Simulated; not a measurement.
```
CELL_PARAMETERS angstrom
      3.07548     0.00000     0.00000
      0.00000     5.04859     0.00000
      0.00000     0.00000    15.88781
ATOMIC_POSITIONS crystal
  Si 0.50000 0.01768 0.50254
  C  0.50000 0.35712 0.49055
  Si 0.00000 0.51768 0.49746
  C  0.00000 0.85712 0.50945
```

No spin polarisation.

Level of theory: Kohn–Sham DFT with the r2SCAN functional, run with PAW and 500 eV plane waves, no spin-orbit coupling, earlier PAW set. k-mesh 11×7×1 (Γ-centred); smearing 0.05 eV (Fermi–Dirac). The cell is a slab with vacuum along z.

Q: Predict the band gap, layer's space group, gap character and smallest direct gap.

A: The band gap is 2.97 eV and the layer's space group (with vacuum) comes out as Pmn2_1 (No. 31). The gap character is indirect, Γ–X (62 % along) → U, where U is the in-plane zone corner (0.5, 0.5, 0) of the cell above, and the smallest direct gap is 3.22 eV.

Whether these cells are dynamically stable was not tested. The cell was made from SiC in the wurtzite structure (space group P6_3mc, No. 186) by this change: a free-standing slab of 1 layer (4 atoms, 4 a layer) is cut normal to the y axis, with 15 Å of vacuum and the in-plane cell held at bulk.
